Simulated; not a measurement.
Output of an unnamed-code run (abridged):

```
WARN dft: RAYON_NUM_THREADS=1 ignored (pool sized by the plan → 1); use --threads N
Pseudopotentials: kind: paw
Pseudopotential: K, paw, valence charge 9
Pseudopotential: Nb, paw, valence charge 13
Pseudopotential: O, paw, valence charge 6
Crystal: 5 atoms, lattice volume = 68.685 Å³
Basis set: ecut = 420 eV, 1357 PW (Γ), exchange–correlation on 60×60×60 points (8 copies of the dense FFT grid, shifted against one another)
Bands: 25, of which v1, the nominal top of the filled ones, is band 20 counted from 1 (19 counted from 0)
Symmetry: 8 space group operations
Space group: P4mm (ITA 99), of the structure as read, at distance tolerance 4.1e-5 Å
k-points: 40 of 343 (time reversal used)
Initial density: superposition of atomic densities (chi_scale 0.1, normalization cell, long waves kept (reshape's long-wave potential 0.00 eV rms))
Initial wavefunctions: pseudopotential atomic-orbital guess
Eigensolver: davidson
Functional: x = pbe(κ = 0.804, μ = 0.2195149727645171), c = pbe(β = 0.06672455060314922)
SCF iter   1: F=—  HF=-7799.089213 eV  |F-HF|=—  |Δ(HF+E_count)|=         —  Δρ=7.35e-2  dr2=5.52e0  ethr=3.10e-3  ⟨swp⟩=4.3  Hψ=4216  notcnv=0  defer=98
all-band conjugate gradients solve this SCF's bands
preconditioner: auto → Resta (q_TF=auto, 2.493 Å⁻¹)
SCF iter   2: F=—  HF=-7797.837940 eV  |F-HF|=—  |Δ(HF+E_count)|=    1.25e0  Δρ=4.19e-2  dr2=9.33e-1  ethr=3.10e-3  ⟨swp⟩=3.0  Hψ=2299  notcnv=0  defer=66
SCF iter   3: F=—  HF=-7797.617913 eV  |F-HF|=—  |Δ(HF+E_count)|=   2.20e-1  Δρ=1.72e-2  dr2=2.78e-1  ethr=2.33e-3  ⟨swp⟩=2.1  Hψ=1495  notcnv=0  defer=81
SCF iter   4: F=—  HF=-7797.564550 eV  |F-HF|=—  |Δ(HF+E_count)|=   5.34e-2  Δρ=5.62e-3  dr2=2.05e-2  ethr=6.96e-4  ⟨swp⟩=2.0  Hψ=1732  notcnv=0  defer=99
SCF iter   5: F=—  HF=-7797.565053 eV  |F-HF|=—  |Δ(HF+E_count)|=   5.04e-4  Δρ=3.85e-3  dr2=1.02e-2  ethr=5.12e-5  ⟨swp⟩=2.0  Hψ=2018  notcnv=0  defer=110
SCF iter   6: F=—  HF=-7797.563461 eV  |F-HF|=—  |Δ(HF+E_count)|=   1.59e-3  Δρ=1.25e-3  dr2=1.16e-3  ethr=2.55e-5  ⟨swp⟩=2.0  Hψ=1508  notcnv=0  defer=115
SCF iter   7: F=—  HF=-7797.563491 eV  |F-HF|=—  |Δ(HF+E_count)|=   2.95e-5  Δρ=6.14e-4  dr2=3.73e-4  ethr=2.90e-6  ⟨swp⟩=2.1  Hψ=1691  notcnv=0  defer=116
SCF iter   8: F=—  HF=-7797.563442 eV  |F-HF|=—  |Δ(HF+E_count)|=   4.90e-5  Δρ=2.37e-4  dr2=5.63e-5  ethr=9.33e-7  ⟨swp⟩=1.9  Hψ=999  notcnv=0  defer=49
SCF iter   9: F=—  HF=-7797.563464 eV  |F-HF|=—  |Δ(HF+E_count)|=   2.21e-5  Δρ=2.36e-5  dr2=4.99e-7  ethr=1.41e-7  ⟨swp⟩=2.6  Hψ=1540  notcnv=0  defer=41
SCF iter  10: F=-7797.563464 eV  HF=-7797.563464 eV  |F-HF|=8.13e-9  |Δ(HF+E_count)|=   9.78e-8  Δρ=3.95e-6  dr2=1.69e-8  ethr=2.50e-10  ⟨swp⟩=10.6  Hψ=5287  notcnv=0
SCF 1 converged in 10 iterations: F = -7797.563464 eV  dr2 = 1.69e-8
SCF converged after 10 iterations
Free energy (F): -7797.563464 eV
Harris-Foulkes:  -7797.563464 eV  (|F-HF|=8.13e-9)
Internal energy: -7797.563464 eV  (E = F + TS)
E sigma→0 (E₀):  -7797.563464 eV
Fermi energy:    7.467703 eV
--- Per-component energies (eV) ---
  E_band       = -257.755881
  E_kinetic    = 1128.169501
  E_local      = -2420.499826  (includes V_loc(G=0)·N_el)
  E_nonlocal   = 258.077471
  E_hartree    = 844.630870
  E_xc         = -516.020848
  E_vxc        = -639.998161  (∫ρ·V_xc dr)
  E_paw        = -4349.121242  (= ΣΔE_a)
  E_vpaw       = -272.766960  (= ΣTr[D̂ρ^β])
  E_aug_tail   = 0.002342  (compensation charges beyond the density's cutoff)
  E_ewald      = -2742.801732
  E_smearing   = -0.000000  (= −TS)
  E_closure    = 0.000000  (closes the sum)
  Σ components = -7797.563464   (vs F -7797.563464, Δ=0.00e0)
--- Forces (eV/Å), atoms counted from 1 ---
  atom   1  K      0.00000000     0.00000000     0.00862783
  atom   2  Nb     0.00000000     0.00000000     0.54344902
  atom   3  O      0.00000000     0.00000000     0.14425429
  atom   4  O     -0.00000000     0.00000000     0.14425429
  atom   5  O      0.00000000     0.00000000    -0.84061713
  max |Σ_I F_I| component: 3.17e-5 eV/Å
--- Stress (GPa, compression-positive) ---
       -6.214529       0.000000      -0.000000
        0.000000      -6.214529       0.000000
       -0.000000       0.000000      -5.898815
  P = ⅓ Tr σ = -6.1093 GPa (-61.093 kbar)
  The stress holds the Pulay correction. Without it, at fixed plane waves, as pw.x and ABINIT print it: P = -6.4004 GPa
--- Band table (eV; the first three rows and the last of 40) ---
  k-point 0: bands = ["-47.5648", "-23.6662", "-23.5781", "-23.5781", "-19.9371", "-9.4803", "-9.0274", "-9.0224", "-3.4685", "-3.4594", "-3.4594", "5.2183", "5.2558", "5.2558", "6.0801", "6.0801", "6.4437", "6.5031", "6.7279", "6.7279", "9.0342", [...]
  k-point 1: bands = ["-47.5647", "-23.6814", "-23.5776", "-23.5776", "-19.9340", "-9.4451", "-9.0246", "-8.9430", "-3.4551", "-3.4551", "-3.4475", "4.7262", "5.1838", "5.1838", "5.9208", "5.9208", "6.2119", "6.3746", "6.7400", "6.7400", "9.0497", [...]
  k-point 2: bands = ["-47.5643", "-23.7151", "-23.5764", "-23.5764", "-19.9270", "-9.4182", "-9.0181", "-8.6951", "-3.4455", "-3.4455", "-3.3999", "3.6314", "4.9923", "4.9923", "5.6960", "5.6960", "5.8360", "6.2265", "6.7376", "6.7376", "9.0851", [...]
  k-point 39: bands = ["-47.5617", "-23.7322", "-23.6697", "-23.6696", "-19.9010", "-8.4461", "-8.3155", "-8.2958", "-3.6338", "-3.6246", "-3.5904", "2.6173", "2.7311", "3.2699", "3.8306", "3.9148", "3.9391", "7.2622", "7.2888", "7.4677", "12.1796", [...]
```

The structure:

```
CELL_PARAMETERS angstrom
      4.06273     0.00000     0.00000
      0.00000     4.06273     0.00000
      0.00000     0.00000     4.16126
ATOMIC_POSITIONS crystal
  K  0.50000 0.50000 0.49995
  Nb 0.00000 0.00000 0.01492
  O  0.50000 0.00000 0.97414
  O  0.00000 0.50000 0.97414
  O  0.00000 0.00000 0.47165
```

Question: Reconstruct the input of this run.

Answer: Other spellings and defaults could give the same log, and not every line can be read from it. The input that was run (DFT, PBE, plane waves, PAW files):

Unnamed-code input:
```yaml
# KNbO3
crystal:
  lattice:
    - [4.06273100, 0.00000000, 0.00000000]
    - [0.00000000, 4.06273100, 0.00000000]
    - [0.00000000, 0.00000000, 4.16125800]
  atoms:
    - { symbol: K, position: [0.50000000, 0.50000000, 0.49995000] }
    - { symbol: Nb, position: [0.00000000, 0.00000000, 0.01492000] }
    - { symbol: O, position: [0.50000000, 0.00000000, 0.97414000] }
    - { symbol: O, position: [0.00000000, 0.50000000, 0.97414000] }
    - { symbol: O, position: [0.00000000, 0.00000000, 0.47165000] }
basis:
  ecutwfc: 420.0
kpoints:
  mp_grid: { grid: [7, 7, 7] }
hamiltonian:
  xc: pbe
  pseudopotentials: { paw: { folder: ./paw }, kind: paw }
scf:
  occupations: { method: fixed }
output:
  forces: true
  eigenvalues: true
  stress: true
```

The starting cell comes from a database of computed structures (which also holds hypothetical and non-ambient phases and stackings), without a prior relaxation at this level. Its lattice was rescaled by a random factor within 2.5 % of one. With a pressure of about -6 GPa the cell is away from its equilibrium volume at this level. The unnamed code's pressure includes its estimate of the finite-basis (Pulay) stress. Another mesh or the band path of this cell gives a smaller gap, so this value is not converged in the mesh.

The unnamed code is an electronic-structure program.
